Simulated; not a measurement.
Cell and atoms of molten silicon oxynitride (Si24O36N8): The frame is taken from the liquid, at a set temperature of 3300 K (mean kinetic temperature of the stretch 3204 K), run with the CHGNet potential and a short-range wall. O and N atoms were pushed apart under 1.9 Å during the dynamics, to hinder bonds among them. One such bond is there all the same: N64 and N66 sit as close together as in molecular nitrogen. The volume is set by the preparation, not predicted. It is a model cell: composition and starting density were chosen by hand, and all elements were melted together. Levels lie close to the Fermi energy in this frame, and no moments were tried. The stretch lasted under a few ps.

```
CELL_PARAMETERS angstrom
      9.86066     0.00000     0.00000
      0.00000     9.86066     0.00000
      0.00000     0.00000     9.86066
ATOMIC_POSITIONS crystal
  Si 0.99786 0.41747 0.17487
  Si 0.85172 0.89977 0.86737
  Si 0.86149 0.78332 0.55282
  Si 0.42511 0.59869 0.06944
  Si 0.49764 0.19520 0.18415
  Si 0.84265 0.38116 0.82093
  Si 0.59200 0.97057 0.20166
  Si 0.30315 0.14212 0.43360
  Si 0.07125 0.12424 0.21577
  Si 0.44008 0.83436 0.81918
  Si 0.62478 0.77510 0.01144
  Si 0.10383 0.90269 0.46063
  Si 0.95730 0.69327 0.84825
  Si 0.51266 0.08831 0.71693
  Si 0.05081 0.12575 0.87847
  Si 0.70964 0.41475 0.07141
  Si 0.89827 0.46609 0.56080
  Si 0.71380 0.26258 0.62164
  Si 0.37688 0.17671 0.87211
  Si 0.23161 0.61380 0.34653
  Si 0.21204 0.53079 0.90972
  Si 0.75293 0.12414 0.36878
  Si 0.56772 0.89656 0.51808
  Si 0.21196 0.40862 0.56337
  O  0.70414 0.84740 0.59023
  O  0.91398 0.03178 0.90342
  O  0.45281 0.75083 0.97583
  O  0.85271 0.62548 0.51950
  O  0.19517 0.02431 0.37507
  O  0.42112 0.19551 0.03891
  O  0.57638 0.35605 0.13594
  O  0.26906 0.50022 0.45692
  O  0.71491 0.27392 0.41977
  O  0.20120 0.10717 0.81313
  O  0.86846 0.54046 0.85281
  O  0.25885 0.44952 0.74189
  O  0.12383 0.10105 0.05457
  O  0.40229 0.26707 0.31200
  O  0.12080 0.67996 0.88944
  O  0.37091 0.81371 0.66940
  O  0.21041 0.76775 0.41008
  O  0.93234 0.24830 0.82911
  O  0.69965 0.09679 0.68079
  O  0.67172 0.83577 0.15477
  O  0.66473 0.11537 0.17084
  O  0.69092 0.90698 0.90827
  O  0.23617 0.24759 0.54525
  O  0.06573 0.43127 0.00587
  O  0.07027 0.27725 0.24398
  O  0.69915 0.37185 0.91364
  O  0.49027 0.23854 0.77011
  O  0.08218 0.51532 0.27569
  O  0.89337 0.76455 0.98608
  O  0.04026 0.45414 0.65034
  O  0.82937 0.44697 0.19230
  O  0.62553 0.58812 0.10421
  O  0.30062 0.61665 0.18774
  O  0.95414 0.86769 0.45381
  O  0.92018 0.08622 0.30166
  O  0.42764 0.00446 0.18885
  N  0.46487 0.08934 0.55161
  N  0.95602 0.82214 0.73291
  N  0.78048 0.41509 0.65605
  N  0.54068 0.62992 0.42917
  N  0.63964 0.97340 0.38326
  N  0.46343 0.71156 0.45766
  N  0.43576 0.02009 0.82603
  N  0.36902 0.50935 0.94157
```

Method: PBE, scalar-relativistic without spin-orbit coupling (plane waves to 420 eV, PAW). Sampling: the zone centre alone; Fermi-Dirac width 0.1 eV; no spin polarisation. One k-point is coarse where levels lie close to the Fermi energy, as here: forces can move by some tenths of an eV/Å on a denser mesh.

Problem. What static pressure (without the ions' kinetic part) does the frame have on this sampling and cutoff?

Solution. -0.99 GPa

Problem. Predict the force on each atom.

Solution. 
| atom | Fx | Fy | Fz |
|---|---|---|---|
| Si1 | 3.53 | 1.61 | -1.24 |
| Si2 | -1.57 | -5.54 | -0.14 |
| Si3 | -1.89 | 0.36 | 4.78 |
| Si4 | 0.01 | -1.93 | 1.09 |
| Si5 | -1.54 | 3.23 | -1.24 |
| Si6 | -0.45 | 2.71 | 0.88 |
| Si7 | -1.24 | -1.41 | 4.62 |
| Si8 | 5.40 | 1.50 | 1.33 |
| Si9 | -1.52 | -2.89 | -1.45 |
| Si10 | -1.52 | 1.76 | -3.92 |
| Si11 | 3.12 | -1.81 | -1.61 |
| Si12 | 6.77 | -0.71 | 2.28 |
| Si13 | 1.94 | -4.10 | 2.12 |
| Si14 | 6.91 | 2.81 | -10.90 |
| Si15 | 0.05 | 1.05 | 3.21 |
| Si16 | -2.38 | 2.99 | 2.53 |
| Si17 | 4.63 | 2.29 | -4.70 |
| Si18 | -2.13 | -2.35 | -3.17 |
| Si19 | -2.33 | -0.46 | 5.26 |
| Si20 | -3.11 | 0.09 | -4.10 |
| Si21 | -4.02 | -1.49 | -3.03 |
| Si22 | 0.87 | -3.29 | -2.58 |
| Si23 | -2.65 | 2.45 | -0.67 |
| Si24 | -3.32 | -1.03 | 10.68 |
| O25 | 2.79 | -1.99 | 0.92 |
| O26 | 3.44 | 4.24 | 1.06 |
| O27 | 0.33 | 1.54 | 1.89 |
| O28 | 0.36 | -0.14 | 0.04 |
| O29 | -0.64 | 2.07 | -1.94 |
| O30 | -2.21 | 0.23 | -4.22 |
| O31 | -1.07 | -2.63 | 2.25 |
| O32 | 2.12 | 2.49 | -2.74 |
| O33 | 0.21 | -0.44 | 2.59 |
| O34 | 0.01 | 1.96 | 0.24 |
| O35 | 1.84 | 2.62 | -0.10 |
| O36 | -0.86 | -0.62 | -1.89 |
| O37 | -2.17 | 0.22 | 0.12 |
| O38 | -0.81 | -3.77 | 0.91 |
| O39 | 1.28 | -2.47 | -0.25 |
| O40 | 1.34 | -0.67 | 2.58 |
| O41 | -1.70 | -0.75 | -0.56 |
| O42 | 2.20 | -0.45 | 0.07 |
| O43 | -0.52 | 2.31 | 0.23 |
| O44 | -0.91 | 0.37 | 0.27 |
| O45 | 0.08 | 1.82 | 0.62 |
| O46 | -1.18 | -0.97 | 0.12 |
| O47 | -0.64 | -0.01 | -1.15 |
| O48 | 0.32 | 0.24 | 1.52 |
| O49 | -0.58 | 3.29 | -0.05 |
| O50 | 2.12 | -0.87 | -0.19 |
| O51 | -0.51 | 4.28 | 0.43 |
| O52 | 1.15 | 2.98 | 1.71 |
| O53 | -0.88 | 1.77 | -1.85 |
| O54 | 0.76 | -0.34 | -3.07 |
| O55 | 1.30 | -1.68 | -2.41 |
| O56 | -2.19 | 1.92 | -2.76 |
| O57 | 1.94 | 0.47 | 1.43 |
| O58 | -4.01 | -0.57 | -2.20 |
| O59 | -1.22 | 0.05 | 0.02 |
| O60 | 2.98 | 0.29 | 0.54 |
| N61 | -1.24 | -1.69 | -2.03 |
| N62 | -3.86 | -0.39 | -1.84 |
| N63 | -4.53 | -4.05 | 3.59 |
| N64 | -0.29 | -0.10 | 0.24 |
| N65 | 1.89 | 1.97 | -3.45 |
| N66 | 1.54 | -0.22 | -0.79 |
| N67 | -3.53 | -8.10 | 7.89 |
| N68 | 1.96 | -0.05 | 2.18 |
(forces in eV/Å)
